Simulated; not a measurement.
Data:

```
Ca3PbO
1.0
    4.99682     0.00000     0.00000
    0.00000     7.06657     0.00000
    0.00000     3.53329     3.34845
Ca Pb O
3 1 1
Direct
  0.50000   0.00000   0.50000
  0.50000   0.50000   0.50000
  0.00000   0.50000   0.00000
  0.00000   0.00000   0.00000
  0.50000   0.50000   0.00000
```

No spin polarisation.

All numbers come from PBEsol, PAW, 420 eV (without spin-orbit coupling). Γ-centred 10×10×10 mesh, Fermi–Dirac width 0.05 eV.

Q: Predict the space group, pressure and band gap.

A: 
- Space group = Cmmm (No. 65)
- Pressure (mean of the normal stresses, compression positive) = -3.2 GPa
- Band gap = zero

With Pb present, leaving out spin-orbit coupling can change the band edges. The cells carry an imposed strain or load. Whether these cells are dynamically stable was not tested. All final runs are without spin polarisation. The cell was made from Ca3PbO in the anti-perovskite structure (space group Pm-3m, No. 221) by this change: biaxial strain +4.11 %, plane normal [110], relaxed out of plane. The zero or small gap of Ca3PbO can change with the level of theory.
